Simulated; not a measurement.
Start of a relaxation of (SrTiO3)4/(KTaO3)4 cubic perovskite (001) superlattice on KTaO3 -2.0% (untilted, as the cell's symmetry holds it, where a distortion can lie lower):

```yaml
crystal:
  lattice:
    - [3.94410, 0.00000, 0.00000]
    - [0.00000, 3.94410, 0.00000]
    - [0.00000, 0.00000, 32.03635]
  atoms:
    - { symbol: Sr, position: [0.00000, 0.00000, 0.00000] }
    - { symbol: O, position: [0.50000, 0.50000, 0.00000] }
    - { symbol: Ti, position: [0.50000, 0.50000, 0.06131] }
    - { symbol: O, position: [0.50000, 0.00000, 0.06131] }
    - { symbol: O, position: [0.00000, 0.50000, 0.06131] }
    - { symbol: Sr, position: [0.00000, 0.00000, 0.12262] }
    - { symbol: O, position: [0.50000, 0.50000, 0.12262] }
    - { symbol: Ti, position: [0.50000, 0.50000, 0.18392] }
    - { symbol: O, position: [0.50000, 0.00000, 0.18392] }
    - { symbol: O, position: [0.00000, 0.50000, 0.18392] }
    - { symbol: Sr, position: [0.00000, 0.00000, 0.24523] }
    - { symbol: O, position: [0.50000, 0.50000, 0.24523] }
    - { symbol: Ti, position: [0.50000, 0.50000, 0.30654] }
    - { symbol: O, position: [0.50000, 0.00000, 0.30654] }
    - { symbol: O, position: [0.00000, 0.50000, 0.30654] }
    - { symbol: Sr, position: [0.00000, 0.00000, 0.36785] }
    - { symbol: O, position: [0.50000, 0.50000, 0.36785] }
    - { symbol: Ti, position: [0.50000, 0.50000, 0.42915] }
    - { symbol: O, position: [0.50000, 0.00000, 0.42915] }
    - { symbol: O, position: [0.00000, 0.50000, 0.42915] }
    - { symbol: K, position: [0.00000, 0.00000, 0.49165] }
    - { symbol: O, position: [0.50000, 0.50000, 0.49165] }
    - { symbol: Ta, position: [0.50000, 0.50000, 0.55535] }
    - { symbol: O, position: [0.50000, 0.00000, 0.55535] }
    - { symbol: O, position: [0.00000, 0.50000, 0.55535] }
    - { symbol: K, position: [0.00000, 0.00000, 0.61904] }
    - { symbol: O, position: [0.50000, 0.50000, 0.61904] }
    - { symbol: Ta, position: [0.50000, 0.50000, 0.68273] }
    - { symbol: O, position: [0.50000, 0.00000, 0.68273] }
    - { symbol: O, position: [0.00000, 0.50000, 0.68273] }
    - { symbol: K, position: [0.00000, 0.00000, 0.74642] }
    - { symbol: O, position: [0.50000, 0.50000, 0.74642] }
    - { symbol: Ta, position: [0.50000, 0.50000, 0.81012] }
    - { symbol: O, position: [0.50000, 0.00000, 0.81012] }
    - { symbol: O, position: [0.00000, 0.50000, 0.81012] }
    - { symbol: K, position: [0.00000, 0.00000, 0.87381] }
    - { symbol: O, position: [0.50000, 0.50000, 0.87381] }
    - { symbol: Ta, position: [0.50000, 0.50000, 0.93750] }
    - { symbol: O, position: [0.50000, 0.00000, 0.93750] }
    - { symbol: O, position: [0.00000, 0.50000, 0.93750] }
```

Level of theory: PBE (plane waves to 420 eV, PAW). Scalar-relativistic, without spin–orbit coupling; the runs are not spin-polarised. Its k-point mesh 9×9×1, Fermi–Dirac width 0.05 eV.

Held fixed: cell quantities a, b, angles; free forces relaxed under 0.02 eV/Å.

### Question
What does it relax into, and how much energy is released?

### Answer
The energy falls by 1.335 eV, and the end has space group P4mm, which the start had and the run cannot lower.

```yaml
crystal:
  lattice:
    - [3.94410, 0.00000, 0.00000]
    - [0.00000, 3.94410, 0.00000]
    - [0.00000, 0.00000, 32.31084]
  atoms:
    - { symbol: Sr, position: [0.00000, 0.00000, 0.00437] }
    - { symbol: O, position: [0.50000, 0.50000, 0.00060] }
    - { symbol: Ti, position: [0.50000, 0.50000, 0.06309] }
    - { symbol: O, position: [0.50000, 0.00000, 0.06171] }
    - { symbol: O, position: [0.00000, 0.50000, 0.06171] }
    - { symbol: Sr, position: [0.00000, 0.00000, 0.12454] }
    - { symbol: O, position: [0.50000, 0.50000, 0.12251] }
    - { symbol: Ti, position: [0.50000, 0.50000, 0.18527] }
    - { symbol: O, position: [0.50000, 0.00000, 0.18353] }
    - { symbol: O, position: [0.00000, 0.50000, 0.18353] }
    - { symbol: Sr, position: [0.00000, 0.00000, 0.24629] }
    - { symbol: O, position: [0.50000, 0.50000, 0.24445] }
    - { symbol: Ti, position: [0.50000, 0.50000, 0.30698] }
    - { symbol: O, position: [0.50000, 0.00000, 0.30527] }
    - { symbol: O, position: [0.00000, 0.50000, 0.30527] }
    - { symbol: Sr, position: [0.00000, 0.00000, 0.36899] }
    - { symbol: O, position: [0.50000, 0.50000, 0.36640] }
    - { symbol: Ti, position: [0.50000, 0.50000, 0.42748] }
    - { symbol: O, position: [0.50000, 0.00000, 0.42560] }
    - { symbol: O, position: [0.00000, 0.50000, 0.42560] }
    - { symbol: K, position: [0.00000, 0.00000, 0.48714] }
    - { symbol: O, position: [0.50000, 0.50000, 0.49226] }
    - { symbol: Ta, position: [0.50000, 0.50000, 0.55078] }
    - { symbol: O, position: [0.50000, 0.00000, 0.55597] }
    - { symbol: O, position: [0.00000, 0.50000, 0.55597] }
    - { symbol: K, position: [0.00000, 0.00000, 0.61669] }
    - { symbol: O, position: [0.50000, 0.50000, 0.62045] }
    - { symbol: Ta, position: [0.50000, 0.50000, 0.67892] }
    - { symbol: O, position: [0.50000, 0.00000, 0.68415] }
    - { symbol: O, position: [0.00000, 0.50000, 0.68415] }
    - { symbol: K, position: [0.00000, 0.00000, 0.74490] }
    - { symbol: O, position: [0.50000, 0.50000, 0.74867] }
    - { symbol: Ta, position: [0.50000, 0.50000, 0.80718] }
    - { symbol: O, position: [0.50000, 0.00000, 0.81235] }
    - { symbol: O, position: [0.00000, 0.50000, 0.81235] }
    - { symbol: K, position: [0.00000, 0.00000, 0.87244] }
    - { symbol: O, position: [0.50000, 0.50000, 0.87686] }
    - { symbol: Ta, position: [0.50000, 0.50000, 0.93605] }
    - { symbol: O, position: [0.50000, 0.00000, 0.94130] }
    - { symbol: O, position: [0.00000, 0.50000, 0.94130] }
```
